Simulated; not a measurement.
Input and output of a self-consistent single point for a (001) slab of SiC (cut from a parent of space group no. 216; 12 atoms in the cell).

Method: PBE, PAW files (plane waves).

```yaml
crystal:
  lattice:
    - [3.14123, 0.00000, 0.00000]
    - [-3.14123, 3.14123, 0.00000]
    - [0.00000, 0.00000, 27.97350]
  atoms:
    - { symbol: C, position: [0.00000, 0.00000, 0.40272] }
    - { symbol: C, position: [0.00000, 0.50000, 0.32490] }
    - { symbol: C, position: [0.00000, 0.00000, 0.55837] }
    - { symbol: C, position: [0.00000, 0.50000, 0.48054] }
    - { symbol: C, position: [0.00000, 0.00000, 0.71401] }
    - { symbol: C, position: [0.00000, 0.50000, 0.63619] }
    - { symbol: Si, position: [0.50000, 0.50000, 0.36381] }
    - { symbol: Si, position: [0.50000, 0.00000, 0.28598] }
    - { symbol: Si, position: [0.50000, 0.50000, 0.51946] }
    - { symbol: Si, position: [0.50000, 0.00000, 0.44163] }
    - { symbol: Si, position: [0.50000, 0.50000, 0.67510] }
    - { symbol: Si, position: [0.50000, 0.00000, 0.59728] }
```

Reference input (self-consistent single point, DFT, PBE, plane waves, PAW files): basis.ecutwfc = 420 eV; kpoints.mp_grid.grid = 12 12 1; hamiltonian.xc = pbe; hamiltonian.pseudopotentials = {kind: paw} (the program's default PAW files); scf.occupations.method = cold; scf.occupations.width = 0.1 eV; efield.axis = 3; efield.dipole_correction = true. This run's input differs from it in these lines:

Input:
```diff
@@ -21,3 +21,3 @@
 kpoints:
-  mp_grid: { grid: [12, 12, 1] }
+  mp_grid: { grid: [16, 16, 1] }
 hamiltonian:
```

Output (repeated stretches shortened):

```
SCF iter   1: F=—  HF=-5326.739202 eV  |F-HF|=—  |Δ(HF+E_count)|=         —  Δρ=9.78e-2  dr2=8.32e1  ethr=3.10e-3  p=0.000 e·Å  D=1.89e-8 V/Å  ΔV_dip=-0.00 eV  dr2_dipole=4.50e1  V_vac-E_F(+/−)=7.98/7.98 eV  ⟨swp⟩=8.9  Hψ=19764  notcnv=0  defer=198
all-band conjugate gradients solve this SCF's bands
efield: sawtooth ramp at fractional position 0.9500 (placed from the atoms, in the widest stretch of the axis that holds none …
   [... lines left out ...]
SCF iter  15: F=—  HF=-5316.747146 eV  |F-HF|=—  |Δ(HF+E_count)|=   1.97e-7  S|Δr|=    0.00e0  Δρ=1.11e-5  dr2=7.71e-7  ethr=6.12e-9  p=-0.086 e·Å  D=-5.61e-2 V/Å  ΔV_dip=1.57 eV  dr2_dipole=7.65e-8  V_vac-E_F(+/−)=7.26/5.69 eV  ⟨swp⟩=2.3  Hψ=4023  [...]
SCF iter  16: F=-5316.747146 eV  HF=-5316.747146 eV  |F-HF|=5.63e-9  |Δ(HF+E_count)|=   5.57e-8  S|Δr|=    0.00e0  Δρ=4.44e-6  dr2=9.29e-8  ethr=2.08e-10  p=-0.086 e·Å  D=-5.61e-2 V/Å  ΔV_dip=1.57 eV  dr2_dipole=1.59e-9  V_vac-E_F(+/−)=7.26/5.69 eV  [...]
SCF 1 converged in 16 iterations: F = -5316.747146 eV  dr2 = 9.29e-8
Stability not checked (fill_not_monotonic)
Free energy (F): -5316.747146 eV
Internal energy: -5316.748834 eV  (E = F + TS)
E sigma→0 (E₀):  -5316.747708 eV
Entropy (-TS):   0.001688 eV (0.141 meV/atom)
Fermi energy:    1.034363 eV
Dipole field:    D = -0.056085 V/Å  (p = -0.085553 e·Å, saw-weighted, corrected)
Work function:   Φ+ = 7.2589 eV   Φ− = 5.6900 eV
Levels:          The Fermi level and band energies are counted from a zero that moves with the ramp; work functions are not
--- Forces (eV/Å), atoms counted from 1 ---
   [... lines left out ...]
  atom   6  C      0.00000000     0.00000000    -0.32885623
  atom   7  Si     0.00000000     0.00000000     0.00581484
  atom   8  Si     0.00000000     0.00000000    -0.24921183
  atom   9  Si     0.00000000     0.00000000     0.02527465
  atom  10  Si     0.00000000     0.00000000    -0.00020527
  atom  11  Si     0.00000000     0.00000000     2.03951216
  atom  12  Si     0.00000000     0.00000000     0.38239644
```

The run converged in 16 iterations. Against the reference run the free energy hardly moves (within 1 meV/atom) and the largest force goes from 2.068 to 2.091 eV/Å.

The starting cell comes from a database of computed structures (which also holds hypothetical and non-ambient phases and stackings), without a prior relaxation at this level. The slab is cut from that crystal, and its faces are unrelaxed. Its lattice was rescaled in the plane by a random factor within 2.5 % of one. Spin polarisation is off, though cut faces can carry moments; the slab shows no gap. Forces in this geometry exceed 1 eV/Å.

Cost on one core of a shared machine: roughly 60 s.
